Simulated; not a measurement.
The reference is ZnSiP2 in the chalcopyrite structure (space group I-42d, No. 122; a = 5.353 Å, c = 10.446 Å). Axes: x, y, z lie along a, b, c of the conventional cell.

One thing is altered: tensile biaxial strain of 1.13 % in the plane normal to [001], as in epitaxy on a mismatched substrate; the out-of-plane cell vector and the atoms relax.

Levels (PAW, earlier PAW set): PBEsol (420 eV, no spin-orbit coupling); r2SCAN (500 eV, scalar-relativistic without spin-orbit coupling); HSE06 (420 eV, no SOC); PBEsol+SOC (420 eV, with spin-orbit coupling).

One geometry, relaxed with PBEsol, under each level:

The valence-band top lists the three highest levels at Γ (Kramers pairs under SOC), from the VBM.

| level | band gap | lowest conduction level above the VBM at special points | valence-band top at Γ | electron mass | hole mass | pressure |
|---|---|---|---|---|---|---|
| PBEsol | 1.03 eV | Γ 1.03 eV; M 1.37 eV; S₀ 1.52 eV; S 1.52 eV | 0.00, -0.22, -0.22 eV | 1.6 mₑ out of plane, 0.25 mₑ in plane (at Γ) | 0.16 mₑ out of plane, 0.36 mₑ in plane (at Γ) | -10.2 kbar |
| r2SCAN | 1.39 eV | Γ 1.39 eV; M 1.73 eV; S₀ 1.87 eV; S 1.87 eV | – | – | – | -1.0 kbar |
| HSE06 | 1.82 eV | Γ 1.82 eV; M 2.16 eV; S₀ 2.35 eV | – | – | – | – |
| PBEsol+SOC | 1.03 eV | Γ 1.03 eV; M 1.37 eV; S₀ 1.52 eV; S 1.52 eV | 0.00, -0.20, -0.25 eV | 1.6 mₑ out of plane, 0.25 mₑ in plane (at Γ) | 0.16 mₑ out of plane, 0.36 mₑ in plane (at Γ) | -10.3 kbar |

Single points use the geometry relaxed with PBEsol. Their cutoffs differ, which shifts pressures a little. Differences between runs with and without spin-orbit coupling are approximate. Masses are band curvatures over ±0.01 Å⁻¹ around the edge. Whether these cells are dynamically stable was not tested.
